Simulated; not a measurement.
## Alloy series in TaN

Base system: TaN in the rock salt structure (space group Fm-3m, No. 225; a = 4.396 Å).

The other end (x = 1) is VN in the rock salt structure (space group Fm-3m, No. 225; ferromagnetic): 8.65 Å³/atom, gap zero.

V replaces a fraction x of Ta; each row is one arrangement (x, atoms in the cell, starting space group or random), fully relaxed.

Level of theory: plane-wave PAW DFT at the r2SCAN level (unnamed code 500 eV), no SOC, earlier PAW set.

```json
[
 {"V fraction x": "0", "volume per atom (Å³/atom)": "10.618"},
 {"V fraction x": "0.25 (C2/m, 8 atoms)", "volume per atom (Å³/atom)": "10.403"},
 {"V fraction x": "0.25 (P4/mmm, 8 atoms)", "volume per atom (Å³/atom)": "10.354"},
 {"V fraction x": "0.333 (I4/mmm, 6 atoms)", "volume per atom (Å³/atom)": "?"},
 {"V fraction x": "1", "volume per atom (Å³/atom)": "8.645"}
]
```

### Question
Fit V(x) = (1 − x) V(0) + x V(1) − b x(1 − x) with the ends held (b = 0 is Vegard's rule) to the rows shown and predict the withheld row.

### Answer
Least squares on the printed values gives b = -1.35 Å³/atom, against 9.961 Å³/atom from the straight line alone (largest residual 0.025 Å³/atom); this predicts 10.262 Å³/atom, and the run gives 10.283 Å³/atom, 0.021 higher.

The magnetic state is the one reached from the starting moments; the real material's order can differ, and small cells can't hold many antiferromagnetic ones. Each cell is one ordered arrangement of few atoms, which overstates ordering effects compared with a random alloy. Stability against distortions was not tested. Starting moments died away, wholly or in part, for Ta → V; another magnetic solution may exist. Spin-polarised in the final run: Ta3VN4, VN and Ta2VN3; the other runs are not. This is not the structure that TaN has at room temperature and ambient pressure.
